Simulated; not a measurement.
## Pt, response to strain

Start from Pt in the fcc (Cu type) structure (space group Fm-3m, No. 225; relaxed with 0.1 eV smearing).

```
Pt
1.0
    0.00000     1.97088     1.97088
    1.97088     0.00000     1.97088
    1.97088     1.97088     0.00000
Pt
1
Direct
  0.00000   0.00000   0.00000
```

Cartesian axes are those of the cell as printed.

Strains are applied to the cell and any free atomic positions relax.

Method: Kohn–Sham DFT with the r2SCAN functional, run with PAW and 500 eV plane waves, no spin-orbit coupling.

Candidates:
(a) uniaxial strain ε_zz = +2.50 %
(b) uniaxial strain ε_zz = +0.50 %
(c) uniaxial strain ε_zz = +1.00 %
(d) uniaxial strain ε_zz = +3.00 %
(e) uniaxial strain ε_zz = +2.00 %

Notes on the quantities. energy relative to the base: free energy F.

Q: Order them by energy relative to the base, highest first.

A: (d) uniaxial strain ε_zz = +3.00 % (+13 meV/atom), (a) uniaxial strain ε_zz = +2.50 % (+9.4 meV/atom), (e) uniaxial strain ε_zz = +2.00 % (+6.1 meV/atom), (c) uniaxial strain ε_zz = +1.00 % (+1.6 meV/atom), (b) uniaxial strain ε_zz = +0.50 % (+0.4 meV/atom)…

Whether these cells are dynamically stable was not tested. All final runs are without spin polarisation. Pt lies near a magnetic instability that expansion can trigger; it was not tested.
